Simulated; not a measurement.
A 107-atom cell of Al vacancy + Au on the Al site in fcc Al, charge 0, off equilibrium (a step of a relaxation). Method: PBE, PAW (plane waves to 420 eV). 4×4×4 shifted k-points, no spin polarisation. The relaxation began from host sites. No random moves were made, so the site's symmetry is held.

```
107
Lattice="12.126 0.000 0.000 0.000 12.126 0.000 0.000 0.000 12.126" Properties=species:S:1:pos:R:3 pbc="T T T"
Au     0.000     2.021     2.021
Al     2.021     0.000     2.021
Al     2.021     2.021     0.000
Al     0.000     0.000     4.042
Al     0.000     2.021     6.063
Al     2.021     0.000     6.063
Al     2.021     2.021     4.042
Al     0.000     0.000     8.084
Al     0.000     2.021    10.105
Al     2.021     0.000    10.105
Al     2.021     2.021     8.084
Al     0.000     4.042     0.000
Al     0.000     6.063     2.021
Al     2.021     4.042     2.021
Al     2.021     6.063     0.000
Al     0.000     4.042     4.042
Al     0.000     6.063     6.063
Al     2.021     4.042     6.063
Al     2.021     6.063     4.042
Al     0.000     4.042     8.084
Al     0.000     6.063    10.105
Al     2.021     4.042    10.105
Al     2.021     6.063     8.084
Al     0.000     8.084     0.000
Al     0.000    10.105     2.021
Al     2.021     8.084     2.021
Al     2.021    10.105     0.000
Al     0.000     8.084     4.042
Al     0.000    10.105     6.063
Al     2.021     8.084     6.063
Al     2.021    10.105     4.042
Al     0.000     8.084     8.084
Al     0.000    10.105    10.105
Al     2.021     8.084    10.105
Al     2.021    10.105     8.084
Al     4.042     0.000     0.000
Al     4.042     2.021     2.021
Al     6.063     0.000     2.021
Al     6.063     2.021     0.000
Al     4.042     0.000     4.042
Al     4.042     2.021     6.063
Al     6.063     0.000     6.063
Al     6.063     2.021     4.042
Al     4.042     0.000     8.084
Al     4.042     2.021    10.105
Al     6.063     0.000    10.105
Al     6.063     2.021     8.084
Al     4.042     4.042     0.000
Al     4.042     6.063     2.021
Al     6.063     4.042     2.021
Al     6.063     6.063     0.000
Al     4.042     4.042     4.042
Al     4.042     6.063     6.063
Al     6.063     4.042     6.063
Al     6.063     6.063     4.042
Al     4.042     4.042     8.084
Al     4.042     6.063    10.105
Al     6.063     4.042    10.105
Al     6.063     6.063     8.084
Al     4.042     8.084     0.000
Al     4.042    10.105     2.021
Al     6.063     8.084     2.021
Al     6.063    10.105     0.000
Al     4.042     8.084     4.042
Al     4.042    10.105     6.063
Al     6.063     8.084     6.063
Al     6.063    10.105     4.042
Al     4.042     8.084     8.084
Al     4.042    10.105    10.105
Al     6.063     8.084    10.105
Al     6.063    10.105     8.084
Al     8.084     0.000     0.000
Al     8.084     2.021     2.021
Al    10.105     0.000     2.021
Al    10.105     2.021     0.000
Al     8.084     0.000     4.042
Al     8.084     2.021     6.063
Al    10.105     0.000     6.063
Al    10.105     2.021     4.042
Al     8.084     0.000     8.084
Al     8.084     2.021    10.105
Al    10.105     0.000    10.105
Al    10.105     2.021     8.084
Al     8.084     4.042     0.000
Al     8.084     6.063     2.021
Al    10.105     4.042     2.021
Al    10.105     6.063     0.000
Al     8.084     4.042     4.042
Al     8.084     6.063     6.063
Al    10.105     4.042     6.063
Al    10.105     6.063     4.042
Al     8.084     4.042     8.084
Al     8.084     6.063    10.105
Al    10.105     4.042    10.105
Al    10.105     6.063     8.084
Al     8.084     8.084     0.000
Al     8.084    10.105     2.021
Al    10.105     8.084     2.021
Al    10.105    10.105     0.000
Al     8.084     8.084     4.042
Al     8.084    10.105     6.063
Al    10.105     8.084     6.063
Al    10.105    10.105     4.042
Al     8.084     8.084     8.084
Al     8.084    10.105    10.105
Al    10.105     8.084    10.105
Al    10.105    10.105     8.084
```

Which atoms (counted from 1) feel the largest forces, and how much energy is released by the end of this relaxation?


```tsv
atom	Fx	Fy	Fz	size (eV/Å)
Al2	-0.21	0.00	-0.18	0.28
Al3	-0.21	-0.18	0.00	0.28
Al74	0.21	0.00	-0.18	0.28
Al75	0.21	-0.18	0.00	0.28
Al99	0.17	0.19	0.02	0.26
Al82	0.17	0.02	0.19	0.26
Al10	-0.17	0.02	0.19	0.26
Al27	-0.17	0.19	0.02	0.26
```
Relaxation lowers the energy by 0.11 eV.
